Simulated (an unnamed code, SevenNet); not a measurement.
How the equilibrium volume per atom of tetragonal perovskite PbTiO3 moves with the method

No measured value is used here.

```csv
level (code),value (Å³/atom)
SevenNet-0,14.26
LDA (unnamed code),12.05
BLYP (unnamed code),15.03
PBEsol (unnamed code),…
revPBE (unnamed code),14.75
RPBE (unnamed code),15.00
PBE-D3(BJ) (unnamed code),…
r²SCAN (unnamed code),13.24
r²SCAN+SOC (unnamed code),13.29
r²SCAN-D4 (unnamed code),…
r²SCAN+rVV10 (unnamed code),12.65
```

**Question.** What belongs in the gaps?

**Answer.** 
- PBEsol (unnamed code), value (Å³/atom): 12.71
- PBE-D3(BJ) (unnamed code), value (Å³/atom): 13.07
- r²SCAN-D4 (unnamed code), value (Å³/atom): 12.94

Density-functional levels without +SOC have no spin–orbit coupling. SevenNet-0, BLYP, revPBE, RPBE: the cell keeps the polar P4mm structure but is strongly stretched along c (4.84 to 5.04 Å, against 4.06 Å with LDA), while a hardly changes. This is the excessive tetragonality that many GGAs are known to give for PbTiO3; SevenNet-0 was trained on PBE and PBE+U data. Cutoffs differ between the levels. The unnamed code's density-functional and Hartree–Fock values are scalar-relativistic unless marked +SOC, with PAW data made under PBE.

Machine-learned potentials (SevenNet-0) are trained on DFT data: a solid inside that data is no test of them.
